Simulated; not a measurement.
Start from PbTiO₃ (space group P4mm, No. 99).

```xyz
5
Lattice="3.8604 0.0000 0.0000 0.0000 3.8604 0.0000 0.0000 0.0000 4.2601" Properties=species:S:1:pos:R:3 pbc="T T T"
Ti     1.9302     1.9302     1.9847
Pb     0.0000     0.0000     0.0255
O      1.9302     1.9302     3.7462
O      1.9302     0.0000     1.6077
O      0.0000     1.9302     1.6077
```

Cartesian axes are those of the cell as printed.

Calculations: PBEsol (PAW, no spin-orbit coupling).

Base values:

The band gap comes out as 1.70 eV and the pressure comes out as 0.00 GPa.

Now apply this change: biaxial strain −0.18 %, plane normal [001], relaxed out of plane (Cartesian); in-plane vectors clamped, the third vector and the atoms free.

Question: What does the calculation give for the band gap, pressure and out-of-plane strain after the change?

Answer: The band gap is still 1.70 eV; the pressure (mean of the normal stresses, compression positive) goes from zero to 0.11 GPa; the out-of-plane strain is +0.62 %.

With Pb present, leaving out spin-orbit coupling can change the band edges. Whether these cells are dynamically stable was not tested. The final runs are not spin-polarised.
